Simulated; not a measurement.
## BaSnO3, response to strain

The parent structure is BaSnO₃ in the cubic perovskite structure (space group Pm-3m, No. 221; a = 4.1219 Å). Axes: x, y, z lie along the cube axes.

Strains are applied to the cell and any free atomic positions relax; under biaxial strain the out-of-plane vector relaxes too.

Computed with PBEsol (PAW, no spin-orbit coupling).

Notes on the quantities. energy relative to the base: free energy F.

```json
[
 {"case": "base", "smallest direct gap": "1.34 eV", "energy relative to the base": "0 meV/atom", "volume per atom": "14.01 Å³", "band gap": "0.86 eV", "electron mass": "0.16 mₑ (at Γ)"},
 {"case": "biaxial strain −4.43 %, plane normal [001], relaxed out of plane", "smallest direct gap": "2.08 eV", "energy relative to the base": "+64 meV/atom", "volume per atom": "13.19 Å³", "band gap": "1.62 eV", "electron mass": "0.21 mₑ (at Γ)"},
 {"case": "biaxial strain +1.33 %, plane normal [001], relaxed out of plane", "smallest direct gap": "1.11 eV", "energy relative to the base": "+4.7 meV/atom", "volume per atom": "14.27 Å³", "band gap": "0.62 eV", "electron mass": "0.14 mₑ (at Γ)"},
 {"case": "uniaxial strain ε_xx = +1.58 %", "smallest direct gap": "1.15 eV", "energy relative to the base": "+2.9 meV/atom", "volume per atom": "14.23 Å³", "band gap": "…", "electron mass": "0.14 mₑ (at Γ)"},
 {"case": "uniaxial strain ε_yy = +3.40 %", "smallest direct gap": "0.94 eV", "energy relative to the base": "+13 meV/atom", "volume per atom": "14.48 Å³", "band gap": "0.44 eV", "electron mass": "–"},
 {"case": "tensor shear ε_yz = +0.97 %", "smallest direct gap": "…", "energy relative to the base": "+1.6 meV/atom", "volume per atom": "14.00 Å³", "band gap": "0.84 eV", "electron mass": "0.16 mₑ (at Γ)"}
]
```

### Question
What belongs in the blanks?

### Answer

- uniaxial strain ε_xx = +1.58 %, band gap: 0.65 eV
- tensor shear ε_yz = +0.97 %, smallest direct gap: 1.27 eV

Masses are band curvatures over ±0.01 Å⁻¹ around the edge. Stability against distortions was not tested.
